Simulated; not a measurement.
# MgO: alloy series

Consider MgO in the rock salt structure (space group Fm-3m, No. 225; a = 4.214 Å).

The other end (x = 1) is MgC in the rock salt structure (space group Fm-3m, No. 225; a hypothetical phase, not in the database extracts checked): 12.03 Å³/atom, gap zero; this end may not be an ambient phase.

C replaces a fraction x of O; each row is one arrangement (x, atoms in the cell, starting space group or random), fully relaxed.

Calculations: PBEsol, no SOC.

Notes on the quantities. deviation of the volume from the linear: Vegard-type) interpolation; mixing energy: to 0.01 eV only: unlike meshes or grids; against an end that may be hypothetical.

| variant | largest site moment | deviation of the volume from the linear | mixing energy |
|---|---|---|---|
| base | 0.00 μB | – | – |
| x(C) = 0.25, 8 atoms, Pm-3m | 1.01 μB | +1.8 % | +0.19 eV/atom |
| x(C) = 0.25, 8 atoms, Pmmm | 0.69 μB | +1.2 % | +0.14 eV/atom |
| x(C) = 0.25, 8 atoms, C2/m | 0.69 μB | +1.1 % | +0.13 eV/atom |
| x(C) = 0.75, 8 atoms, Pmmm | – | -0.3 % | +0.06 eV/atom |

The magnetic state is the one reached from the starting moments; the real material's order can differ, and small cells can't hold many antiferromagnetic ones. Each cell is one ordered arrangement of few atoms, which overstates ordering effects compared with a random alloy. No phonon test of stability was made. Spin-polarised in the final run: Mg4CO3; the other runs are not. Mg4C3O has a high density of states at the Fermi level and may be magnetic at this level.
